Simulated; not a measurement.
Consider WS2 in the 2H-MoS2 type structure (space group P6_3/mmc, No. 194; a = 3.115 Å, c = 11.773 Å; layered, stacked along the Cartesian z axis).

Modification: full substitution W → Mo, then cell and atoms are relaxed.

Levels (PAW, earlier PAW set): PBEsol-D3(BJ) (420 eV, scalar-relativistic without spin-orbit coupling); r2SCAN (500 eV, scalar-relativistic without spin-orbit coupling); HSE06 (420 eV, no spin-orbit coupling); PBEsol+SOC (420 eV, noncollinear with spin-orbit coupling).

The substituted crystal, MoS2 (a = 3.109 Å, c = 11.709 Å), in one geometry, relaxed with PBEsol-D3(BJ), under each level:

The valence-band top lists the three highest levels at Γ (Kramers pairs under SOC), from the VBM.

| level | band gap | lowest conduction level above the VBM at special points | valence-band top at Γ | hole mass |
|---|---|---|---|---|
| PBEsol-D3(BJ) | 0.52 eV | K 1.04 eV; H 1.05 eV; M 1.60 eV; L 1.63 eV | 0.00, -0.96, -1.60 eV | 1.1 mₑ along c, 0.50 mₑ across (at Γ) |
| r2SCAN | 0.68 eV | K 1.13 eV; H 1.13 eV; M 1.71 eV; L 1.74 eV | – | – |
| HSE06 | 1.09 eV | K 1.52 eV; H 1.53 eV; M 2.24 eV; Γ 2.75 eV | – | – |
| PBEsol+SOC | 0.52 eV | K 1.03 eV; H 1.04 eV; M 1.59 eV; L 1.62 eV | 0.00, -0.97, -1.60 eV | 1.1 mₑ along c, 0.50 mₑ across (at Γ) |

Single points use the geometry relaxed with PBEsol-D3(BJ). HSE06 gaps are upper bounds (no full band path). Differences between runs with and without spin-orbit coupling are approximate. Masses are band curvatures over ±0.01 Å⁻¹ around the edge. Whether these cells are dynamically stable was not tested.
